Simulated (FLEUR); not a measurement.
FLEUR run on Mn3Si (Fm-3m, 4 atoms in the cell): self-consistent single point.

Method of the run: PBEsol, all-electron FLAPW (FLEUR), scalar-relativistic valence in FLEUR.

```xyz
4
Lattice="0.0000 2.8219 2.8219 2.8219 0.0000 2.8219 2.8219 2.8219 0.0000" Properties=species:S:1:pos:R:3 pbc="T T T"
Mn     1.4110     1.4110     1.4110
Mn     4.2329     4.2329     4.2329
Mn     2.8219     2.8219     2.8219
Si     0.0000     0.0000     0.0000
```
Moments meant for the start (each program seeds them in its own way; μB, in the order of the atoms Mn Mn Mn Si): 4.0 4.0 4.0 0.0.

Reference input (self-consistent single point, DFT, LDA (Perdew-Zunger), all-electron FLAPW (FLEUR), scalar-relativistic valence): Kmax = 3.8 1/bohr; GmaxXC = 13.3 1/bohr; xcFunctional = pz; jspins = 2; l_soc = F; mode = hist; fermiSmearingEnergy = 0.00367493 Htr; mesh (inpgen div1-3) = 7 7 7; inpgen gamma flag = false; Gmax = 13.3 1/bohr; numbands = 0; maxIterBroyd = 15. This run's input differs from it in these lines:

```diff
@@ -16,3 +16,3 @@
 &comp jspins=2 /
-&exco xctyp='pz' /
+&exco xctyp='PBEs' /
 &kpt div1=7 div2=7 div3=7 /
@@ -29,3 +29,3 @@
       <coreElectrons ctail="T" frcor="F" kcrel="0" coretail_lmax="0"/>
-      <xcFunctional name="pz" relativisticCorrections="F"/>
+      <xcFunctional name="PBEs" relativisticCorrections="F"/>
       <magnetism jspins="2"/>
```

The program printed (abridged):

```
 Iteration:     1   Distance:      34.67609684 me/bohr^3
 Iteration:     2   Distance:      32.82390076 me/bohr^3
 Iteration:     3   Distance:      28.30335688 me/bohr^3
 Iteration:     4   Distance:      11.55457252 me/bohr^3
 Iteration:     5   Distance:      19.80350992 me/bohr^3
   [... 51 lines left out ...]
 Iteration:    57   Distance:       0.00002099 me/bohr^3
 Iteration:    58   Distance:       0.00002033 me/bohr^3
 Iteration:    59   Distance:       0.00001905 me/bohr^3
 Iteration:    60   Distance:       0.00000832 me/bohr^3
 Run finished successfully
 Stop message:
   Structural relaxation: Done

[file out, last iteration]
             iter=     61
[...]
          total density-effective poten   -5.9667532556E+03
          total charge density-energy d   -1.7397477315E+02
 Updated energy parameters for spin:           1
 Updated energy parameters for spin:           2
[...]
 fermi energy and band-weighting factors:

[...]
FERMIE:
          first approx. to ef    (T=0)  :   0.447698 htr   (energy of the highest occ. eigenvalue)
          number of occ. states  (T=0)  :        967
          first approx. to seigv (T=0)  : -29.570343 htr
          sum of weights of occ. states :  49.049563
          sum of semicore charge        :   0.000000 e
FERHIS:  Fermi-Energy by histogram:
          bandgap                     :   0.000456 htr
   [... lines left out ...]
          charge neutrality (T=0)     :   0.049563    (zero if the highest occ. eigenvalue is "entirely" occupied)
     EF_NEWTON:  Adjust Fermi-Energy by Newton-Method.
 Direct bandgap for spin            1 :    2.4999504060027600E-003  Htr
 Direct bandgap for spin            2 :    1.7738526645198482E-002  Htr
 ---->    free energy=                     -3762.2106547503 htr
   [... lines left out ...]
 TOTAL FORCE FOR ATOM TYPE=  1  X=  2.666   Y=  2.666   Z=  2.666
                       FX_TOT= 0.000000 FY_TOT= 0.000000 FZ_TOT= 0.000000
 TOTAL FORCE FOR ATOM TYPE=  2  X=  5.333   Y=  5.333   Z=  5.333
                       FX_TOT= 0.000000 FY_TOT= 0.000000 FZ_TOT= 0.000000
 TOTAL FORCE FOR ATOM TYPE=  3  X=  0.000   Y=  0.000   Z=  0.000
                       FX_TOT= 0.000000 FY_TOT= 0.000000 FZ_TOT= 0.000000
 Structural relaxation: Done
```

The run converged in 60 iterations. FLEUR gives forces in its relaxation mode, with a further iteration, so its stop message speaks of a relaxation. Against the reference run the size of the net moment goes from 0.34 to 0.27 μB/atom. Both runs end ferrimagnetic, though the start was parallel: the third Mn goes from 1.91 to 2.31 μB and the first two, which point the other way, from -0.32 to -0.64 μB each. So the site moments grow while the net moment shrinks.

The starting cell comes from a database of computed structures (which also holds hypothetical and non-ambient phases and stackings), without a prior relaxation at this level. The magnetic order is the one reached from the typed start; others were not searched systematically. Values depend on the basis (sphere radii, cutoffs, local orbitals), which need not be converged. The log's line on a gap gives a spacing of levels on this mesh, which the program prints for metals too.

Cost on one core of a shared machine: roughly 4 min.
